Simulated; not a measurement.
The starting structures come from a database of crystals and need not be the phases stable at ambient conditions.

 Where the default PAW files enter, the runs use the earlier of the program's two default sets.

## Evanescent states of LaGaO3 (R3c, not sure to be the ambient phase, 10 atoms a cell, 12.2 Å³ an atom, -5 GPa at this level) along the normal of (101)

All values below come from r2SCAN (plane waves, PAW).

The gap is the functional's own. No spin-orbit coupling. Mid-gap values are interpolated on the energy grid.

Energies count from the valence-band top; κ is the least over a 6×6 mesh across the current.

| E (eV) | κ (1/Å) | where |
|---|---|---|
| 0.10 | 0.137 | off Γ |
| 0.28 | 0.233 | off Γ |
| 0.47 | 0.271 | Γ |
| 0.67 | 0.296 | Γ |
| 0.85 | 0.316 | Γ |
| 1.04 | [?] | Γ |
| 1.24 | [?] | Γ |
| 1.43 | [?] | Γ |
| 1.61 | [?] | Γ |
| 1.80 | [?] | Γ |
| 2.00 | [?] | Γ |
| 2.19 | [?] | Γ |
| 2.38 | [?] | Γ |
| 2.56 | [?] | Γ |
| 2.75 | [?] | Γ |
| 2.94 | [?] | Γ |
| 3.13 | 0.335 | Γ |
| 3.33 | 0.307 | Γ |
| 3.52 | 0.269 | Γ |
| 3.71 | 0.220 | Γ |
| 3.90 | 0.152 | Γ |

Question: Complete the blanks.

Answer: 
- 1.04, κ (1/Å): 0.332
- 1.24, κ (1/Å): 0.346
- 1.43, κ (1/Å): 0.357
- 1.61, κ (1/Å): 0.366
- 1.80, κ (1/Å): 0.372
- 2.00, κ (1/Å): 0.377
- 2.19, κ (1/Å): 0.379
- 2.38, κ (1/Å): 0.378
- 2.56, κ (1/Å): 0.375
- 2.75, κ (1/Å): 0.367
- 2.94, κ (1/Å): 0.354
